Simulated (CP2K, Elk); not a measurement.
An Elk input for a self-consistent single point of the (001) slab of TiAl (cut from a parent of space group no. 123; 4 atoms in the cell) (DFT, PBE, all-electron FP-LAPW, Elk's shipped species files, default APW+lo basis):

```
tasks
  0

xctype
  20

rgkmax
  7.0

stype
  3

swidth
  0.00183747

avec
    5.2984915870    0.0000000000    0.0000000000
    0.0000000000    5.2984915870    0.0000000000
    0.0000000000    0.0000000000   37.9827392145

atoms
  2   : nspecies
  'Ti.in'   : spfname
  2   : natoms; atposl, bfcmt below
  0.5000000000  0.5000000000  0.3482660000    0.0 0.0 0.0
  0.5000000000  0.5000000000  0.5505780000    0.0 0.0 0.0
  'Al.in'   : spfname
  2   : natoms; atposl, bfcmt below
  0.0000000000  0.0000000000  0.4494220000    0.0 0.0 0.0
  0.0000000000  0.0000000000  0.6517340000    0.0 0.0 0.0

ngridk
  8 8 1
```

Question: Write the same calculation as an input for CP2K.

Answer: This is the input that was run; spellings and numerical settings could be chosen otherwise.

```
&GLOBAL
  PROJECT run
  RUN_TYPE ENERGY_FORCE
  PRINT_LEVEL LOW
&END GLOBAL
&FORCE_EVAL
  METHOD Quickstep
  STRESS_TENSOR ANALYTICAL
  &DFT
    BASIS_SET_FILE_NAME BASIS_MOLOPT
    POTENTIAL_FILE_NAME GTH_POTENTIALS
    &QS
      METHOD GPW
      EPS_DEFAULT 1E-10
    &END QS
    &MGRID
      CUTOFF 600
      REL_CUTOFF 50
      NGRIDS 5
    &END MGRID
    &SCF
      SCF_GUESS ATOMIC
      EPS_SCF 1E-6
      MAX_SCF 100
      ADDED_MOS 6
      &DIAGONALIZATION
        ALGORITHM STANDARD
      &END DIAGONALIZATION
      &MIXING
        METHOD BROYDEN_MIXING
        ALPHA 0.3
        NBUFFER 12
      &END MIXING
      &SMEAR ON
        METHOD FERMI_DIRAC
        ELECTRONIC_TEMPERATURE [K] 580.23
      &END SMEAR
    &END SCF
    &KPOINTS
      SCHEME MONKHORST-PACK 8 8 1
      GAMMA_CENTERED T
    &END KPOINTS
    &XC
      &XC_FUNCTIONAL PBE
      &END XC_FUNCTIONAL
    &END XC
    &PRINT
      &MO
        EIGENVALUES T
        OCCUPATION_NUMBERS T
        NDIGITS 8
        FILENAME mo
        &EACH
          QS_SCF 0
        &END EACH
        ADD_LAST NUMERIC
      &END MO
      &MULLIKEN OFF
      &END MULLIKEN
    &END PRINT
  &END DFT
  &SUBSYS
    &CELL
      A 2.80384100 0.00000000 0.00000000
      B 0.00000000 2.80384100 0.00000000
      C 0.00000000 0.00000000 20.09960000
      PERIODIC XYZ
    &END CELL
    &COORD
      Ti       1.40192050     1.40192050     7.00000729
      Ti       1.40192050     1.40192050    11.06639757
      Al       0.00000000     0.00000000     9.03320243
      Al       0.00000000     0.00000000    13.09959271
    &END COORD
    &KIND Ti
      BASIS_SET DZVP-MOLOPT-SR-GTH-q12
      POTENTIAL GTH-PBE-q12
    &END KIND
    &KIND Al
      BASIS_SET DZVP-MOLOPT-SR-GTH-q3
      POTENTIAL GTH-PBE-q3
    &END KIND
  &END SUBSYS
  &PRINT
    &FORCES ON
    &END FORCES
    &STRESS_TENSOR ON
    &END STRESS_TENSOR
  &END PRINT
&END FORCE_EVAL
```

Basis, cutoffs, solver keys and any potentials are the target program's own. This input uses DFT PBE, GPW, DZVP-MOLOPT-SR-GTH basis, GTH-PBE potentials (GTH_POTENTIALS).

The starting cell comes from a database of computed structures (which also holds hypothetical and non-ambient phases and stackings), without a prior relaxation at this level. The slab is cut from that crystal, and its faces are unrelaxed. Its lattice was rescaled in the plane by a random factor within 2.5 % of one. For this run, on top of that: lattice scaled in the plane by 0.98.
